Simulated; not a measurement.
Consider the energy of the reaction as written. Reaction: 6 Bi (R-3m) + 6 Sb (R-3m) → cell A. The sign is products less reactants.

Cell A: a stack of composition Bi6Sb6 built on Bi (R-3m) (0001), with 6 atoms on that crystal's sites, 12 atoms, hexagonal cell of 4.53 Å (17.8 Å²), symmetry P3m1, 20.7 Å thick under 16 Å of vacuum, in-plane vectors held at the crystal's, which may strain the added film; planes from bottom to top: Bi × 6 | Sb × 6, its two faces unlike (dipole correction applied); spin state with PBE: run without spin, k-point mesh 12×12×1.
```xyz
12
Lattice="4.5321 0.0000 0.0000 2.2660 3.9249 0.0000 0.0000 0.0000 36.6270" Properties=species:S:1:pos:R:3 pbc="T T T"
Bi     4.5321     0.0000     9.4188
Bi     2.2660     1.3083     7.7813
Bi     2.2660     1.3083    13.3895
Bi     4.5321     2.6166    11.7659
Bi     4.5321     2.6166    17.3568
Bi     4.5321     0.0000    15.6875
Sb     4.5321     0.0000    19.9731
Sb     2.2660     1.3083    28.4879
Sb     2.2660     1.3083    23.5095
Sb     4.5321     2.6166    21.4519
Sb     4.5321     2.6166    27.0335
Sb     4.5321     0.0000    24.9268
```

Reference: Bi (R-3m), 2 atoms in the cell, a perfect crystal on lattice vectors that match the other cells', k-point mesh 12×12×12 on the run's own vectors.

Reference: Sb (R-3m), 2 atoms in the cell, k-point mesh 10×10×10 on the run's own vectors. Conventional cell: a = 4.324 Å, b = 4.324 Å, c = 11.050 Å, α = 90.00°, β = 90.00°, γ = 120.00°.

Computed with an electronic-structure code (plane waves, PAW), the program's default PAW set, cutoff 420 eV, 500 eV for r2SCAN. The structures are at rest with PBE+D3(BJ), within the held lattices; other levels are single points on them. Neutral cells; Fermi-Dirac smearing of at most 0.10 eV in the solids, energies taken to zero width. The lattices are those relaxed with PBE+D3(BJ) or held as stated, so at other levels the solids can be strained, which adds to the spread. A dispersion term (D3(BJ), or D4 for r2SCAN) was computed beside these levels and is taken off wherever the name lacks it. No zero-point or thermal terms. The structures are the rest points that the relaxations reached, not proven lowest. Spin-orbit coupling is left out. Values are for these cell sizes. Cell A has symmetry P3m1 and got no random move, so less symmetric positions, which may lie lower, weren't tried.

Question: Give the value at the level PBE.

Answer: 0.66 eV, for 6 Bi (R-3m) + 6 Sb (R-3m) → cell A.

Question: How does the value move with the functional?

Answer: 
| Functional | value (eV) | less PBE |
|---|---|---|
| PBE+D3(BJ) | 1.57 | 0.91 |
| r2SCAN | 0.81 | 0.15 |
| r2SCAN+D4 | 1.15 | 0.49 |

The levels span 0.91 eV, from PBE (0.66) to PBE+D3(BJ) (1.57).

The program is a quantum-chemistry and plane-wave code.
